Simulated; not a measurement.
DFT, r2SCAN, plane waves, the program's default PAW files: Li, long cell, atoms displaced (from the phase in space group 229, mp-135) (Li20), 20 atoms. Basis and mesh were picked for this test and aren't claimed converged.

```json
{
 "cell": "2.98, 2.98, 59.57 Å; 109.5, 109.5, 109.5°",
 "distance_to_the_nearest_atom": "2.89 to 2.98 Å",
 "task": "single point",
 "k mesh": "8×8×1",
 "hamiltonian.xc": "r2scan",
 "kind_of_files": "paw",
 "scf.occupations.method": "fermi_dirac",
 "scf.occupations.width": "0.1 eV",
 "scf.initial_density.chi_scale": "0.1",
 "output.forces": "true",
 "binding of workers (--pin)": "off",
 "k-point pools (--kpoint-pools)": "1",
 "memory maximum (--max-ram)": "8GiB",
 "accuracy": "medium (default)",
 "basis.precision": "auto (default)",
 "basis.xc_grid": "4 (default)",
 "scf.eigensolver.kind": "auto (default)",
 "scf.convergence.dr2_threshold": "4.06831e-07 (default)",
 "scf.lower_state_search": "light (default)",
 "k-points after symmetry": "34",
 "bands_at_the_start": "50",
 "electrons": "60",
 "plane waves at Γ": "10463",
 "cutoff (eV)": "500",
 "FFT grid": "24×24×450",
 "symmetry_operations": "1"
}
```

Settings of this run: scf.mixing.algorithm = broyden, scf.mixing.preconditioner = none, scf.algorithm = auto; 4 threads.

| iteration | dr2 (eV) | Hψ |
|---|---|---|
| 1 | 3.70e-1 | 13276 |
| 2 | 9.76e2 | 5390 |
| 3 | 4.35e1 | 2898 |
| 4 | 2.00e1 | 3327 |
| 5 | 1.95e0 | 2981 |
| 6 | 8.50e1 | 2671 |
| 7 | 1.46e0 | 2930 |
| 8 | 2.02e0 | 2008 |
| 9 | 1.12e0 | 1685 |
| 10 | 8.93e-2 | 1725 |
| 11 | 2.05e-1 | 1654 |
| 12 | 3.73e-2 | 1593 |
| 13 | 6.80e0 | 1609 |
| 14 | 1.29e-1 | 1754 |
| … | … | … |
| 27 | 1.93e-3 | 1563 |
| 28 | 2.59e-4 | 1582 |
| 29 | 4.22e-4 | 1557 |
| 30 | 2.05e-4 | 1561 |
| 31 | 1.22e-4 | 1557 |
| 32 | 5.45e-5 | 1557 |
| 33 | 1.07e-4 | 1592 |
| 34 | 1.48e-3 | 1557 |
| … | … | … |
| 46 | 5.18e-6 | 1557 |
| 47 | 3.82e-5 | 1557 |
| 48 | 1.37e-6 | 1557 |
| 49 | 5.33e-7 | 1557 |
| 50 | 2.25e-6 | 2876 |
| 51 | 5.40e-7 | 1565 |
| 52 | 4.08e-7 | 1559 |
| 53 | 4.00e-7 | 2860 |

It converged after 53 SCF iterations.

Task: Which change of one setting makes this cycle converge in far fewer steps?

Result: Several could match; the one computed here: scf.mixing.preconditioner = auto (default) (8 SCF iterations) or scf.mixing.preconditioner = kerker (8 SCF iterations), all else kept. The other changes of this size gave: scf.mixing.algorithm = auto (default) (38). With more settings changed, the fewest of all runs of this system: scf.mixing.algorithm = auto (default), scf.mixing.preconditioner = auto (default) (6). In that run the program took: scf.eigensolver.kind band_cg, --slots 4. The first change moves the result by: energy under 0.001 meV/atom, forces (largest component) 0.057 meV/Å. Counts are of single runs.

Keys are those of the program.
